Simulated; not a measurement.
# N vacancy (broken-bond start) in wurtzite AlN

Computed with PBE, PAW (plane waves to 420 eV). The supercell holds 192 host sites (4×2×3 repeats of a cell of 8 atoms), with a 2×2×1 shifted k-point sampling for the final energies. Sites at the start: the N site; a neighbour pushed 0.95 Å away from the vacancy. Energies of charged states are corrected for periodic images (point charge plus alignment at distant sites). Dielectric constants: PBE linear response of the host. Host gap at this level: 4.03 eV. A cell of this size leaves errors of a few tenths of an eV. PBE underestimates the host's gap, which shifts levels and can delocalise carriers. Spin–orbit coupling is left out. Each state is the lowest found from its start.

Formation energies E_f are given with the Fermi level at the valence-band maximum. Chemical conditions: Al-rich (Δμ(N) = -2.74 eV; only phases computed here count, gases as isolated molecules at 0 K); N-rich (Δμ(N) = 0.00 eV; only phases computed here count, gases as isolated molecules at 0 K). Reference phases: N: N2 molecule in a box.

Charges with a result: +2, +1, 0. Others weren't obtained, and one of them could lie lower, also by skipping a charge.

```json
[
 {"charge": "+2", "moment (μB)": "1.0", "largest move off a lattice site (Å)": "0.48", "image correction with alignment (eV)": "0.60", "E_f, Al-rich (eV)": "-0.46", "E_f, N-rich (eV)": "2.28"},
 {"charge": "+1", "moment (μB)": "not spin-polarised", "largest move off a lattice site (Å)": "0.10", "image correction with alignment (eV)": "0.14", "E_f, Al-rich (eV)": "-0.27", "E_f, N-rich (eV)": "2.46"},
 {"charge": "0", "moment (μB)": "1.0", "largest move off a lattice site (Å)": "0.12", "image correction with alignment (eV)": "0.00", "E_f, Al-rich (eV)": "3.00", "E_f, N-rich (eV)": "5.74"}
]
```

No other site or start that was run ended lower by more than 0.1 eV.

Transition levels above the valence-band maximum: ε(+2/+1) = 0.19 eV; ε(+1/0) = 3.28 eV. On the lower envelope of the bound states, inside the gap: (+2/+1) at 0.19 eV; (+1/0) at 3.28 eV.

Flagged in the runs: a host whose relaxation on this sampling wasn't shown to rest.
